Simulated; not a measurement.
**KTaO3: response to strain**

Take KTaO3 in the cubic perovskite structure (space group Pm-3m, No. 221; a = 4.0244 Å) as the base. Axes: x, y, z lie along the cube axes.

Strains are applied to the cell and any free atomic positions relax; under biaxial strain the out-of-plane vector relaxes too.

All numbers come from Kohn–Sham DFT with the PBE functional, run with PAW and 420 eV plane waves, no SOC.

Notes on the quantities. energy relative to the base: free energy F.

| change | band gap | smallest direct gap | energy relative to the base | ratio −ε⊥/ε∥ |
|---|---|---|---|---|
| base | 2.16 eV | 2.78 eV | 0 meV/atom | – |
| biaxial strain −2.50 %, plane normal [111], relaxed out of plane | 2.15 eV | 2.69 eV | … | 0.81 |
| biaxial strain −2.00 %, plane normal [111], relaxed out of plane | 2.16 eV | 2.72 eV | +12 meV/atom | 0.80 |
| biaxial strain −1.50 %, plane normal [111], relaxed out of plane | 2.16 eV | 2.74 eV | … | 0.79 |
| biaxial strain −1.00 %, plane normal [111], relaxed out of plane | 2.16 eV | … | +2.9 meV/atom | 0.79 |
| biaxial strain −0.50 %, plane normal [111], relaxed out of plane | 2.16 eV | … | +0.7 meV/atom | – |

Fill in the withheld entries from the trend.


- biaxial strain −2.50 %, plane normal [111], relaxed out of plane, energy relative to the base: +18 meV/atom
- biaxial strain −1.50 %, plane normal [111], relaxed out of plane, energy relative to the base: +6.5 meV/atom
- biaxial strain −1.00 %, plane normal [111], relaxed out of plane, smallest direct gap: 2.76 eV
- biaxial strain −0.50 %, plane normal [111], relaxed out of plane, smallest direct gap: 2.77 eV

Spin-orbit coupling, missing from the scalar runs, can matter with Ta. Whether these cells are dynamically stable was not tested.
